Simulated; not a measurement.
## Energy of GeS (space group No. 129) less that of GeS (space group No. 62), by level of theory

No measured value is used here. The No. 129 phase is a hypothetical litharge-type structure.

Problem. Put these levels in order of the energy of GeS (space group No. 129) less that of GeS (space group No. 62) that they give for GeS, smallest first: PBE, PBE-D3(BJ), PBEsol.

Solution. PBE (191 meV/atom), PBEsol (200 meV/atom), PBE-D3(BJ) (224 meV/atom)

PBE-D3(BJ): a distance lies near a switch of the dispersion term, which can move the cell. Each level is taken at its own relaxed cell. The program's density-functional and Hartree–Fock values are scalar-relativistic unless marked +SOC, with PAW data made under PBE.
